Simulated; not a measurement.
Subject: the energy of one form of GaP over another. The value is E(A) − E(B), in meV per atom.

A: GaP (wurtzite, P6₃mc), 4 atoms in the cell; this is a structure built by hand that this text hasn't matched to a measured one, k-point mesh 12×12×6 on the run's own vectors.
```
GaP
1.0
    3.88139     0.00000     0.00000
   -1.94069     3.36138     0.00000
    0.00000     0.00000     6.39513
Ga P
2 2
Direct
  0.33333   0.66667   0.99995
  0.66667   0.33333   0.49995
  0.33333   0.66667   0.37405
  0.66667   0.33333   0.87405
```

B: GaP (zinc blende, F-43m), 2 atoms in the cell, k-point mesh 10×10×10 on the run's own vectors.
```
GaP
1.0
    0.00000     2.75285     2.75285
    2.75285     0.00000     2.75285
    2.75285     2.75285     0.00000
Ga P
1 1
Direct
  0.00000   0.00000   0.00000
  0.25000   0.25000   0.25000
```

Plane-wave PAW calculations with the program, its PAW set soft_1, cutoff 420 eV, 500 eV for r2SCAN. The structures are at rest with PBE; other levels are single points on them. HSE06 runs on coarser k-point meshes, mended by the PBE difference between the two meshes. Neutral cells; Fermi-Dirac smearing of at most 0.05 eV in the solids, energies taken to zero width. The lattices are those relaxed with PBE, so at other levels the solids can be strained, which adds to the spread. A dispersion term (D3(BJ), or D4 for r2SCAN) was computed beside these levels and is taken off wherever the name lacks it. Space groups of crystals are read within 0.01 Å. No zero-point or thermal terms.

Give the value at the level r2SCAN.

10 meV/atom for A less B, so GaP (zinc blende, F-43m) (B) lies lower.

List the value at the remaining levels and say how far they part.


```json
[
 {"Level": "HSE06", "value (meV/atom)": "8", "less r2SCAN": "-2"}
]
```

The levels shown span only 2 meV/atom, too little to tell them apart.
